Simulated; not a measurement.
Start of a relaxation of WTe2 on PtS2 (PtS2 octahedral (1T); WTe2 trigonal-prismatic (1H), a metastable form; layers strained to one cell):

```
CELL_PARAMETERS angstrom
      3.54132     0.00000     0.00000
     -1.77066     3.06688     0.00000
      0.00000     0.00000    27.18000
ATOMIC_POSITIONS crystal
  S  0.66667 0.33333 0.33113
  Pt 0.00000 0.00000 0.37638
  S  0.33333 0.66667 0.42163
  Te 0.33333 0.66667 0.53569
  W  0.00000 0.00000 0.60228
  Te 0.33333 0.66667 0.66887
```

Level of theory: PBE+D3(BJ) (plane waves to 420 eV, PAW). Scalar-relativistic, without spin–orbit coupling. Its k-point mesh 9×9×1, Fermi–Dirac width 0.01 eV. A dipole correction is on.

Held fixed: the whole cell; free forces relaxed under 0.012 eV/Å.

Question: What does it relax into, and how much energy is released?

Answer: The energy falls by 0.171 eV, and the end has space group P3m1, which the start had and the run cannot lower; the largest move of an atom within the cell is 0.326 Å (S1).

```
CELL_PARAMETERS angstrom
      3.54132     0.00000     0.00000
     -1.77066     3.06688     0.00000
      0.00000     0.00000    27.18000
ATOMIC_POSITIONS crystal
  S  0.66667 0.33333 0.31911
  Pt 0.00000 0.00000 0.36482
  S  0.33333 0.66667 0.41040
  Te 0.33333 0.66667 0.54724
  W  0.00000 0.00000 0.61389
  Te 0.33333 0.66667 0.68052
```
